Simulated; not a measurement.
Start from CsPbCl3 in the cubic perovskite structure (space group Pm-3m, No. 221; a = 5.619 Å).

Levels (PAW): PBEsol (420 eV, no SOC); PBEsol+SOC (420 eV, noncollinear with spin-orbit coupling).

The geometry is relaxed with PBEsol.

| Item | Value |
|---|---|
| PBEsol lowest conduction level above the VBM at special points | R 1.83 eV; M 2.43 eV; X 2.93 eV; Γ 3.24 eV |
| PBEsol hole mass | 0.17 mₑ (at R) |
| PBEsol pressure | 0.0 kbar |

Question: What does PBEsol+SOC give at this geometry for the lowest conduction level above the VBM at special points, electron mass, hole mass and pressure?

Answer: The lowest conduction level above the VBM at special points changes from R 1.83 eV; M 2.43 eV; X 2.93 eV; Γ 3.24 eV to R 0.62 eV; M 1.55 eV; X 2.54 eV; Γ 3.21 eV; the electron mass comes out as 0.13 mₑ (at R); the hole mass goes from 0.17 mₑ (at R) to 0.12 mₑ (at R); the pressure goes from zero to -1.2 kbar.

Single points use the geometry relaxed with PBEsol. Differences between runs with and without spin-orbit coupling are approximate. With Pb present, leaving out spin-orbit coupling can change the band edges. The levels and masses belong to the bands next to the band gap. Effective masses come from finite differences of ±0.01 Å⁻¹. Whether these cells are dynamically stable was not tested. Many cubic perovskites are stable only at high temperature; tilts and polar distortions were not tested. This is not the structure that CsPbCl3 has at room temperature and ambient pressure.
